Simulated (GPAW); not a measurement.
Several settings converged on CdSe (R3m, 2 atoms in the cell)

```
CdSe
1.0
    0.00000     3.04013     3.04013
    3.04013     0.00000     3.04013
    3.04013     3.04013     0.00000
Cd Se
1 1
Cartesian
  0.02887   0.02887   0.02887
  1.52006   1.52006   1.52006
```

Base method: LDA (Perdew-Wang 92), GPAW PAW datasets LDA (gpaw-data 1.0.1) (plane waves; GPAW).

Base settings: mode = pw; ecut = 600 eV; xc = LDA; kpts = 4 4 4; mesh shift (steps) = 0 0 0; occupations.name = fermi-dirac; occupations.width = 0.01 eV; nbands = -6; convergence.forces = 0.001 eV/Å; convergence.bands = -4.

**The width of Fermi-Dirac smearing**

The mesh stays at the base's, so the ladder's end is converged at best in this setting alone.

Only quantities that move along the ladder and can be compared are tabulated.

| occupations.width | free energy less the last step's (meV/atom) | pressure (GPa) | largest difference of a force vector from the last step's (eV/Å) |
|---|---|---|---|
| 1 eV | -367.70 | 1.29 | 0.013 |
| 0.5 eV | -44.04 | -1.25 | 0.000 |
| 0.2 eV | -5.14 | -1.71 | 0.002 |
| 0.1 eV | -1.06 | -1.81 | 0.001 |
| 0.02 eV | 0.00 | -1.84 | 0.000 |

Widest occupations.width that holds the pressure within 0.5 GPa of the last step, with all finer ones: 0.2 eV; the step before is off by 0.59 GPa.

Widest occupations.width that holds the forces within 0.01 eV/Å of the last step, with all finer ones: 0.5 eV; the step before is off by 0.013 eV/Å.

Widest occupations.width that holds the free energy within 2 meV/atom: not settled: the last two steps still differ by 1.1 meV/atom, over half the tolerance, so the ladder does not show it.

**The setting conv density**

In this ladder: convergence.forces = default. Moved along: convergence.energy, convergence.eigenstates.

The mesh stays at the base's, so the ladder's end is converged at best in this setting alone.

Only quantities that move along the ladder and can be compared are tabulated.

```csv
convergence.density,free energy less the last step's (meV/atom),pressure (GPa),largest difference of a force vector from the last step's (eV/Å)
0.01 e/electron,-0.89,-0.77,0.037
0.001 e/electron,-0.05,-2.10,0.004
0.0001 e/electron,0.00,-1.86,0.006
1e-06 e/electron,0.00,-1.84,0.000
1e-07 e/electron,0.00,-1.84,0.000
```

Coarsest convergence.density that holds the free energy within 0.5 meV/atom of the last step, with all finer ones: 0.001 e/electron; the step before is off by 0.89 meV/atom.

Coarsest convergence.density that holds the forces within 0.01 eV/Å of the last step, with all finer ones: 0.001 e/electron; the step before is off by 0.037 eV/Å.

Coarsest convergence.density that holds the pressure within 0.1 GPa of the last step, with all finer ones: 0.0001 e/electron; the step before is off by 0.26 GPa.

On the base run: the starting cell has typed, rounded lattice constants, without a prior relaxation at this level. Its lattice was rescaled by up to half a per cent. One atom was moved a little off its site on purpose.
